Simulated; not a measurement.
Unnamed-code run on CaHCl (P1, 6 atoms in the cell): self-consistent single point.

Method of the run: HSE06 (plane waves, PAW; the unnamed code).

```yaml
crystal:
  lattice:
    - [3.81668, 0.00000, 0.00000]
    - [0.00000, 3.81668, 0.00000]
    - [0.00000, 0.00000, 6.90281]
  atoms:
    - { symbol: Ca, position: [0.99845, 0.49860, 0.80399] }
    - { symbol: Ca, position: [0.50540, 0.99945, 0.19458] }
    - { symbol: H, position: [0.50671, 0.49895, 0.00621] }
    - { symbol: H, position: [0.98468, 0.00700, 0.99544] }
    - { symbol: Cl, position: [0.49625, 0.99579, 0.65509] }
    - { symbol: Cl, position: [0.00852, 0.50021, 0.34469] }
```

Reference input (self-consistent single point, DFT, HSE06, plane waves, default PAW files): basis.ecutwfc = 30.9 Ry; kpoints.mp_grid.grid = 5 5 3; hamiltonian.xc = hse06; hamiltonian.pseudopotentials = {kind: paw}, with the files named one by one; scf.occupations.method = fixed. This run's input differs from it in these lines:

Unnamed-code input:
```diff
@@ -13,3 +13,3 @@
 basis:
-  ecutwfc: 30.9 Ry
+  ecutwfc: 21.7 Ry
 kpoints:
```

Log, with long lists cut:

```
   [... inner SCF lines left out ...]
SCF 1 stopped early in 2 iterations: F = -5833.371392 eV  dr2 = 2.84e-4
Functional: x = pbe(κ = 0.804, μ = 0.2195149727645171) + 0.25 (exact − pbe) at short range (hse, ω = 0.20786987370883472 Å⁻¹), c = pbe(β = 0.06672455060314922); HSE06 as pw.x's `hse` composes it (authors' and Libxc's form: `xc: wpbeh`)
Exchange kernel: α = 0.2500, screened, ω = 0.2079 Å⁻¹, Wigner–Seitz truncation, v(0) = 1044.8316 eV·Å³, q-mesh 5×5×3, nearest image of the exchange supercell L = 19.08 Å, pair-density grid 18×18×32, without the augmentation charges, whose exchange [...]
SCF 2 stopped early in 6 iterations: F = -5836.755420 eV  dr2 = 8.76e-7
hybrid outer 1: dexx = +1.400e-2 eV, tail = 3.08e-5 eV
Exchange kernel: α = 0.2500, screened, ω = 0.2079 Å⁻¹, Wigner–Seitz truncation, v(0) = 1044.8316 eV·Å³, q-mesh 5×5×3, nearest image of the exchange supercell L = 19.08 Å, pair-density grid 18×18×32, without the augmentation charges, whose exchange [...]
SCF 3 converged in 6 iterations: F = -5836.755512 eV  dr2 = 7.82e-11
hybrid outer 2: dexx = +1.017e-6 eV, tail = 1.08e-8 eV, Δε = 1.33e-3 eV (about 2.44e-5 eV left of the loop's levels), ΔF = 1.79e-3 eV/Å (tail 3.45e-4)
the search or the solves at the SCF's close seem to have found levels that the self-consistency loop had missed (the run counts 1) …
hybrid SCF converged: 2 outer / 12 inner (+2 warm-up), last move |dexx| = 1.02e-6 eV, tail = 1.08e-8 eV
Stability not checked (fock_operator)
Free energy (F): -5836.755513 eV
Frozen-core exchange: fock
Internal energy: -5836.755513 eV  (E = F + TS)
E sigma→0 (E₀):  -5836.755513 eV
Fermi energy:    4.542898 eV
--- Forces (eV/Å), atoms counted from 1 ---
   [... lines left out ...]
  atom   6  Cl    -0.07063190    -0.01073489     0.12384856
--- Stress (GPa, compression-positive) ---
        0.368530       0.008890      -0.065816
        0.008890       0.213480      -0.019796
       -0.065816      -0.019796       0.131373
  P = ⅓ Tr σ = 0.2378 GPa (2.378 kbar)
  The stress holds the Pulay correction. Without it, at fixed plane waves, as pw.x and ABINIT print it: P = -0.8770 GPa
```

The run converged, with 14 iterations in all over 3 SCF loops. Against the reference run the free energy rises by 15.7 meV/atom, the pressure moves little (0.21 to 0.24 GPa), the largest force hardly changes (0.268 to 0.271 eV/Å) and the gap on the mesh stays at 4.860 eV.

The starting cell comes from a database of computed structures (which also holds hypothetical and non-ambient phases and stackings), without a prior relaxation at this level. Its atoms were displaced at random from the sites of space group no. 129. The unnamed code's pressure includes its estimate of the finite-basis (Pulay) stress. Without the estimate this run gives -0.88 GPa. The cutoff lies below the one recommended for these files.

Cost on one core of a shared machine: roughly 2 min.
